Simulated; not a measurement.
PBE against r2SCAN: Cs2AgBiBr6, Cs → H

Base system: Cs2AgBiBr6 (space group Fm-3m, No. 225; a = 11.477 Å).

(Cell as relaxed with PBE.)

Levels (PAW, earlier PAW set): PBE (420 eV, no SOC); r2SCAN (500 eV, without spin-orbit coupling).

Each level relaxes its own structure.

| base | PBE | r2SCAN |
|---|---|---|
| volume per atom | 37.79 Å³ | 36.49 Å³ |
| lattice parameter a | 11.477 Å | 11.344 Å |
| band gap | 1.33 eV | 1.67 eV |

The change: full substitution Cs → H, then cell and atoms are relaxed within the cubic symmetry, which holds each H at the Cs site, about 3.9 Å from the nearest Br.

```csv
quantity,PBE,r2SCAN
volume per atom,33.71 Å³,?
magnetic state,ferromagnetic,?
largest site moment,0.92 μB,?
```

Given the PBE results, estimate those of r2SCAN.


- volume per atom, r2SCAN: 32.33 Å³
- magnetic state, r2SCAN: ferromagnetic
- largest site moment, r2SCAN: 0.92 μB

PBE's volume per atom lies 1.38 Å³ above r2SCAN's (4.3 %); the two agree on the magnetic state and largest site moment. Neither level is exact; r2SCAN is the comparison here, not a measurement.

The magnetic state is the one reached from the starting moments; the real material's order can differ, and small cells can't hold many antiferromagnetic ones. Spin-orbit coupling, missing from the scalar runs, can matter with Bi. The moments sit on the H atoms, which symmetry keeps too far from Br to bond, so they are nearly free atoms with one unpaired electron each; free to move off the site, H would be expected to bond and lose its moment. Whether these cells are dynamically stable was not tested. As relaxed here, AgBiH2Br6 is a hypothetical phase, not in the database extracts checked. No Hubbard U is applied, and correlation can decide whether such a compound is a metal.
